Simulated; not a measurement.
# A computed series for InAs: response to strain

Take InAs in the zinc blende structure (space group F-43m, No. 216) as the base.

```xyz
2
Lattice="0.0000 3.0932 3.0932 3.0932 0.0000 3.0932 3.0932 3.0932 0.0000" Properties=species:S:1:pos:R:3 pbc="T T T"
In     0.0000     0.0000     0.0000
As     1.5466     1.5466     1.5466
```

Cartesian axes are those of the cell as printed.

Strains are applied to the cell and any free atomic positions relax; under biaxial strain the out-of-plane vector relaxes too.

All numbers come from an electronic-structure code, PBE, PAW, cutoff 420 eV, no spin-orbit coupling.

Candidates:
(a) biaxial strain −1.67 %, plane normal [111], relaxed out of plane
(b) biaxial strain −2.08 %, plane normal [111], relaxed out of plane
(c) biaxial strain +2.08 %, plane normal [111], relaxed out of plane
(d) biaxial strain −1.25 %, plane normal [111], relaxed out of plane

Notes on the quantities. energy relative to the base: free energy F.

Order them by energy relative to the base, highest first.

(b) biaxial strain −2.08 %, plane normal [111], relaxed out of plane (+8.7 meV/atom), (c) biaxial strain +2.08 %, plane normal [111], relaxed out of plane (+7.9 meV/atom), (a) biaxial strain −1.67 %, plane normal [111], relaxed out of plane (+5.6 meV/atom), (d) biaxial strain −1.25 %, plane normal [111], relaxed out of plane (+3.1 meV/atom)

The mesh was chosen for an insulator and is coarse for the gapless case. Stability against distortions was not tested. All final runs are without spin polarisation.
